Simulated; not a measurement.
# rhombohedral Bi (1 0 0) on diamond (1 1 1) (film strained to the substrate, started from cuts of the bulks and a machine-learned relaxation; slabs C140 and Bi18, which can lie off the formulas)

A periodic stack without vacuum, rhombohedral Bi (1 0 0) on diamond (1 1 1) (film strained to the substrate, started from cuts of the bulks and a machine-learned relaxation; slabs C140 and Bi18, which can lie off the formulas): substrate slab C140, film Bi18, surface cells [[-5, 5], [-1, -1]] and [[0, 1], [-1, 0]], film strained by -4.5 and +3.7 %, outermost planes C/C and Bi/Bi as cut, which need not be the usual terminations and can put a slab off its formula.

The start was prepared with a machine-learned potential, and the result is one local minimum, with the in-plane cell held and forces under 0.04 eV/Å; the film can end far from its bulk form.

Calculation: PBE (plane waves to 420 eV, PAW). Spin–orbit coupling is left out; the runs are not spin-polarised. Its k-point mesh 2×6×1, Fermi–Dirac width 0.05 eV.

The interface area comes out as 55.2 Å² and the period is 27.32 Å. The heights between the nearest atoms of the two slabs at the two interfaces comes out as 1.91 and 1.90 Å and the Bi–C contacts across the interfaces within 1.22 times the sum of covalent radii is 26, mean 2.49 Å. The hole barrier (PBE) is 0.45 eV. The electron barrier (PBE) is 3.67 eV.

```yaml
crystal:
  lattice:
    - [12.62596, -0.00190, -0.18659]
    - [-0.00065, 4.37335, -0.08827]
    - [-0.51221, -0.00900, 27.33772]
  atoms:
    - { symbol: C, position: [0.88694, 0.51658, 0.05069] }
    - { symbol: C, position: [0.68730, 0.51729, 0.05040] }
    - { symbol: C, position: [0.78737, 0.01767, 0.05672] }
    - { symbol: C, position: [0.48504, 0.51738, 0.05013] }
    - { symbol: C, position: [0.58607, 0.01987, 0.04911] }
    - { symbol: C, position: [0.28540, 0.51694, 0.05091] }
    - { symbol: C, position: [0.38587, 0.01794, 0.05676] }
    - { symbol: C, position: [0.08674, 0.51746, 0.05731] }
    - { symbol: C, position: [0.18585, 0.01641, 0.05102] }
    - { symbol: C, position: [0.98652, 0.01614, 0.05094] }
    - { symbol: C, position: [0.88372, 0.85133, 0.03699] }
    - { symbol: C, position: [0.68819, 0.85271, 0.03537] }
    - { symbol: C, position: [0.78656, 0.33981, 0.03586] }
    - { symbol: C, position: [0.48185, 0.85279, 0.03546] }
    - { symbol: C, position: [0.58488, 0.35377, 0.03353] }
    - { symbol: C, position: [0.28646, 0.85152, 0.03672] }
    - { symbol: C, position: [0.38356, 0.34085, 0.03627] }
    - { symbol: C, position: [0.08518, 0.84003, 0.03658] }
    - { symbol: C, position: [0.18248, 0.35165, 0.03667] }
    - { symbol: C, position: [0.98799, 0.35196, 0.03638] }
    - { symbol: C, position: [0.89235, 0.19407, 0.12956] }
    - { symbol: C, position: [0.69163, 0.19453, 0.12902] }
    - { symbol: C, position: [0.79202, 0.69261, 0.12932] }
    - { symbol: C, position: [0.49236, 0.19465, 0.12902] }
    - { symbol: C, position: [0.59193, 0.69399, 0.12797] }
    - { symbol: C, position: [0.29163, 0.19424, 0.12957] }
    - { symbol: C, position: [0.39197, 0.69274, 0.12930] }
    - { symbol: C, position: [0.09197, 0.19276, 0.12978] }
    - { symbol: C, position: [0.19223, 0.69436, 0.12971] }
    - { symbol: C, position: [0.99171, 0.69430, 0.12970] }
    - { symbol: C, position: [0.89086, 0.52444, 0.11050] }
    - { symbol: C, position: [0.69078, 0.52451, 0.10970] }
    - { symbol: C, position: [0.79086, 0.02463, 0.11204] }
    - { symbol: C, position: [0.49035, 0.52469, 0.10975] }
    - { symbol: C, position: [0.59053, 0.02580, 0.10947] }
    - { symbol: C, position: [0.29034, 0.52441, 0.11055] }
    - { symbol: C, position: [0.39072, 0.02493, 0.11209] }
    - { symbol: C, position: [0.09074, 0.52480, 0.11259] }
    - { symbol: C, position: [0.19038, 0.02474, 0.11067] }
    - { symbol: C, position: [0.99074, 0.02460, 0.11071] }
    - { symbol: C, position: [0.89722, 0.87032, 0.20506] }
    - { symbol: C, position: [0.69728, 0.87016, 0.20466] }
    - { symbol: C, position: [0.79731, 0.36996, 0.20496] }
    - { symbol: C, position: [0.49779, 0.87033, 0.20461] }
    - { symbol: C, position: [0.59754, 0.37089, 0.20479] }
    - { symbol: C, position: [0.29773, 0.87039, 0.20501] }
    - { symbol: C, position: [0.39773, 0.37017, 0.20489] }
    - { symbol: C, position: [0.09746, 0.87019, 0.20515] }
    - { symbol: C, position: [0.19752, 0.37042, 0.20508] }
    - { symbol: C, position: [0.99741, 0.37036, 0.20515] }
    - { symbol: C, position: [0.89637, 0.20174, 0.18630] }
    - { symbol: C, position: [0.69563, 0.20172, 0.18593] }
    - { symbol: C, position: [0.79595, 0.69974, 0.18610] }
    - { symbol: C, position: [0.49669, 0.20195, 0.18592] }
    - { symbol: C, position: [0.59613, 0.70142, 0.18552] }
    - { symbol: C, position: [0.29589, 0.20176, 0.18626] }
    - { symbol: C, position: [0.39633, 0.69994, 0.18608] }
    - { symbol: C, position: [0.09609, 0.20006, 0.18645] }
    - { symbol: C, position: [0.19654, 0.70188, 0.18638] }
    - { symbol: C, position: [0.99569, 0.70178, 0.18642] }
    - { symbol: C, position: [0.90274, 0.54694, 0.28049] }
    - { symbol: C, position: [0.70291, 0.54638, 0.28049] }
    - { symbol: C, position: [0.80270, 0.04670, 0.28058] }
    - { symbol: C, position: [0.50321, 0.54719, 0.28040] }
    - { symbol: C, position: [0.60314, 0.04699, 0.28048] }
    - { symbol: C, position: [0.30314, 0.54676, 0.28033] }
    - { symbol: C, position: [0.40336, 0.04677, 0.28035] }
    - { symbol: C, position: [0.10301, 0.54669, 0.28042] }
    - { symbol: C, position: [0.20309, 0.04703, 0.28034] }
    - { symbol: C, position: [0.00274, 0.04670, 0.28044] }
    - { symbol: C, position: [0.90129, 0.87775, 0.26168] }
    - { symbol: C, position: [0.70148, 0.87748, 0.26156] }
    - { symbol: C, position: [0.80141, 0.37727, 0.26165] }
    - { symbol: C, position: [0.50192, 0.87775, 0.26145] }
    - { symbol: C, position: [0.60169, 0.37808, 0.26155] }
    - { symbol: C, position: [0.30190, 0.87781, 0.26156] }
    - { symbol: C, position: [0.40189, 0.37756, 0.26153] }
    - { symbol: C, position: [0.10157, 0.87753, 0.26167] }
    - { symbol: C, position: [0.20165, 0.37784, 0.26158] }
    - { symbol: C, position: [0.00152, 0.37780, 0.26170] }
    - { symbol: C, position: [0.90827, 0.22460, 0.35593] }
    - { symbol: C, position: [0.70850, 0.22302, 0.35651] }
    - { symbol: C, position: [0.80790, 0.72239, 0.35610] }
    - { symbol: C, position: [0.50869, 0.22471, 0.35597] }
    - { symbol: C, position: [0.60896, 0.72277, 0.35611] }
    - { symbol: C, position: [0.30899, 0.22279, 0.35562] }
    - { symbol: C, position: [0.40830, 0.72294, 0.35578] }
    - { symbol: C, position: [0.10810, 0.22260, 0.35560] }
    - { symbol: C, position: [0.20854, 0.72454, 0.35556] }
    - { symbol: C, position: [0.00877, 0.72269, 0.35572] }
    - { symbol: C, position: [0.90690, 0.55431, 0.33712] }
    - { symbol: C, position: [0.70707, 0.55355, 0.33726] }
    - { symbol: C, position: [0.80682, 0.05411, 0.33743] }
    - { symbol: C, position: [0.50731, 0.55456, 0.33711] }
    - { symbol: C, position: [0.60734, 0.05433, 0.33740] }
    - { symbol: C, position: [0.30724, 0.55419, 0.33687] }
    - { symbol: C, position: [0.40743, 0.05419, 0.33697] }
    - { symbol: C, position: [0.10714, 0.55412, 0.33690] }
    - { symbol: C, position: [0.20720, 0.05436, 0.33683] }
    - { symbol: C, position: [0.00690, 0.05412, 0.33699] }
    - { symbol: C, position: [0.91393, 0.89944, 0.42981] }
    - { symbol: C, position: [0.71407, 0.89851, 0.43251] }
    - { symbol: C, position: [0.81422, 0.39967, 0.43230] }
    - { symbol: C, position: [0.51385, 0.89993, 0.43011] }
    - { symbol: C, position: [0.61390, 0.40003, 0.43228] }
    - { symbol: C, position: [0.31380, 0.89998, 0.43142] }
    - { symbol: C, position: [0.41378, 0.40041, 0.43162] }
    - { symbol: C, position: [0.11427, 0.89982, 0.43131] }
    - { symbol: C, position: [0.21387, 0.39974, 0.42938] }
    - { symbol: C, position: [0.01430, 0.40000, 0.43143] }
    - { symbol: C, position: [0.91265, 0.23175, 0.41270] }
    - { symbol: C, position: [0.71269, 0.23046, 0.41414] }
    - { symbol: C, position: [0.81223, 0.72965, 0.41303] }
    - { symbol: C, position: [0.51267, 0.23194, 0.41280] }
    - { symbol: C, position: [0.61305, 0.73000, 0.41309] }
    - { symbol: C, position: [0.31292, 0.23025, 0.41227] }
    - { symbol: C, position: [0.41230, 0.73054, 0.41251] }
    - { symbol: C, position: [0.11240, 0.23016, 0.41223] }
    - { symbol: C, position: [0.21266, 0.73177, 0.41216] }
    - { symbol: C, position: [0.01301, 0.73023, 0.41238] }
    - { symbol: C, position: [0.92105, 0.58379, 0.50573] }
    - { symbol: C, position: [0.71986, 0.57092, 0.50813] }
    - { symbol: C, position: [0.82311, 0.07135, 0.50681] }
    - { symbol: C, position: [0.51782, 0.58472, 0.50625] }
    - { symbol: C, position: [0.61664, 0.07239, 0.50657] }
    - { symbol: C, position: [0.31644, 0.57272, 0.50561] }
    - { symbol: C, position: [0.42068, 0.07354, 0.50532] }
    - { symbol: C, position: [0.12221, 0.57295, 0.50537] }
    - { symbol: C, position: [0.21942, 0.08528, 0.50553] }
    - { symbol: C, position: [0.01813, 0.07294, 0.50500] }
    - { symbol: C, position: [0.91862, 0.90654, 0.48499] }
    - { symbol: C, position: [0.71868, 0.90470, 0.49327] }
    - { symbol: C, position: [0.81953, 0.40688, 0.49237] }
    - { symbol: C, position: [0.51752, 0.90715, 0.48557] }
    - { symbol: C, position: [0.61753, 0.40726, 0.49202] }
    - { symbol: C, position: [0.31791, 0.90841, 0.49082] }
    - { symbol: C, position: [0.41761, 0.40825, 0.49116] }
    - { symbol: C, position: [0.11881, 0.90815, 0.49095] }
    - { symbol: C, position: [0.21779, 0.40733, 0.48453] }
    - { symbol: C, position: [0.01921, 0.40779, 0.49095] }
    - { symbol: Bi, position: [0.93270, 0.92022, 0.57792] }
    - { symbol: Bi, position: [0.80649, 0.98399, 0.68035] }
    - { symbol: Bi, position: [0.33536, 0.96334, 0.67825] }
    - { symbol: Bi, position: [0.22630, 0.42142, 0.57803] }
    - { symbol: Bi, position: [0.70990, 0.48884, 0.60561] }
    - { symbol: Bi, position: [0.51282, 0.92585, 0.57999] }
    - { symbol: Bi, position: [0.01854, 0.49539, 0.70227] }
    - { symbol: Bi, position: [0.89179, 0.49074, 0.80213] }
    - { symbol: Bi, position: [0.34317, 0.47003, 0.81729] }
    - { symbol: Bi, position: [0.15082, 0.00058, 0.75964] }
    - { symbol: Bi, position: [0.70071, 0.98698, 0.78057] }
    - { symbol: Bi, position: [0.47851, 0.47192, 0.72559] }
    - { symbol: Bi, position: [0.02536, 0.99893, 0.86067] }
    - { symbol: Bi, position: [0.78342, 0.00750, 0.96185] }
    - { symbol: Bi, position: [0.37289, 0.00053, 0.96285] }
    - { symbol: Bi, position: [0.07863, 0.50478, 0.96400] }
    - { symbol: Bi, position: [0.58444, 0.44428, 0.94229] }
    - { symbol: Bi, position: [0.50536, 0.98444, 0.85330] }
```
